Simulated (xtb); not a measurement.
xtb 6.7.1, GFN1-xTB: Mo(NtBu)(S)(Cl)(SH) (CC(C)(C)[N]=[Mo](=[S])([SH])[Cl]), 19 atoms. The geometry is a generated start, not checked to be a minimum at this level.

| Item | Result |
|---|---|
| method | GFN1-xTB |
| --acc | 1 (default) |
| --etemp (K) | 300 (default) |
| detailed input (--input) | none: ANC optimiser, Lindh (1995) Hessian, microcycle=20, maxdispl=1.0, hlow=0.01 (default) |
| basis functions | 80 |
| valence electrons | 56 |

```xyz
19

Mo     0.1250     0.6056     2.3671
N     -0.2407     0.2550     0.7115
C     -0.0287     0.0046    -0.6508
C     -1.2968     0.2715    -1.4760
C      1.1054     0.9463    -1.0980
C      0.4169    -1.4611    -0.8012
H     -1.1019     0.0926    -2.5301
H     -2.0999    -0.3847    -1.1487
H     -1.6145     1.3038    -1.3433
H      1.3319     0.7957    -2.1500
H      0.8042     1.9822    -0.9401
H      1.9946     0.7445    -0.4998
H      0.6937    -1.6725    -1.8302
H      1.2710    -1.6388    -0.1464
H     -0.3937    -2.1252    -0.5057
S      2.2231     0.3300     2.7736
Cl    -0.4502     2.6348     2.9325
S     -0.9410    -1.0850     3.6070
H     -1.7985    -1.5993     2.7286
```

Charge 0 and multiplicity 1 are set for this test and not shown to be the ground state.

The structure is relaxed from this start with --opt LEVEL for the levels crude, sloppy, loose, lax, normal, tight, vtight, extreme, once each. Up to the end of the extreme run atoms move by at most 0.36 Å along an axis.

Problem. Choose the cheapest level whose final energy lies within 5 meV of that of extreme.

Solution. loose: 11 cycles against 44, ending 3.0 meV above.

| level | cycles | energy above the extreme run (meV) | gradient norm (eV/Å) |
|---|---|---|---|
| crude | 4 | 18 | 0.39 |
| sloppy | 7 | 9.8 | 0.20 |
| loose | 11 | 3.0 | 0.074 |
| lax | 12 | 2.7 | 0.082 |
| normal | 23 | 0.22 | 0.036 |
| tight | 27 | 0.10 | 0.025 |
| vtight | 36 | 0.054 | 0.021 |
| extreme | 44 | — | 0.019 |
